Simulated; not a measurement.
# Fault energy along a straight shift: rock-salt MgO, (100) plane

A periodic column of 12 atoms of rock-salt MgO, 12.8 Å high, is shifted on one (100) plane along ½⟨110⟩ by a part s of the full lattice translation (3.01 Å), which needn't be a system on which this crystal slips. Atoms relax along the normal alone. The height of the cell is held, which stores elastic energy in the column and can raise γ by a tenth or more near the midpoint. γ counts from the perfect crystal, is rounded to 10 mJ/m² and is symmetric about s = 0.5. Two Fourier terms, γ = A·sin²(πs) + B·sin²(2πs), make γ/x = (A + 4B) - 4B·x a line in x = sin²(πs), since sin²(2πs) = 4x(1 - x). Computed with PBE (plane waves to 420 eV, PAW). All rows share a 9×9×3 k mesh and Fermi-Dirac smearing of 0.05 eV (energies taken to zero smearing), without spin polarisation or spin-orbit coupling. Tilting the cell moves the k points along the normal.

```csv
s,x,γ/x (J/m²),γ (mJ/m²)
0.10,0.095,2.84,270
0.16,0.232,2.80,650
0.22,0.406,2.73,1110
0.28,0.594,2.61,1550
0.34,0.768,2.50,1920
0.50,1.000,?,?
```

The 5 complete rows are fitted with a straight line, γ/x against x. With u = x - 0.42, the rows have u = -0.32500, -0.18800, -0.01400, 0.17400, 0.34800. Means: u -0.0010000, γ/x 2.696. About the means, the sum of products is -0.15000 and the sum of squares of u is 0.29254; the slope is their ratio. Least squares gives γ/x = 2.695 - 0.513·u. Residuals (row less fit): -0.022, 0.009, 0.028, 0.004, -0.016; standard error 0.023 (degrees of freedom: 3). The slope is -4B, so B = 0.13 J/m².

Estimate the missing γ/x (x = 1.000); what did the run itself give?

u = 0.58000, so γ/x = 2.695 - 0.513 × 0.58000 = 2.397 J/m². The calculation gives 2.35 J/m², 0.047 J/m² below the prediction (9.6 % of the range of γ/x in the table). The row lies outside the fitted rows, so this is an extrapolation.

A run at s = 0.41 isn't shown. The withheld row is the midpoint of the path, where γ/x = γ = A; a path off this straight line can cost less. Only series are tabulated that rise all the way to the midpoint and whose fitted rows scatter about the line by under 15 % of the table's range (standard error). Where residuals curve, a third Fourier term may be missing.

Each row is one calculation, so residuals can be the form's limits or numerical noise.
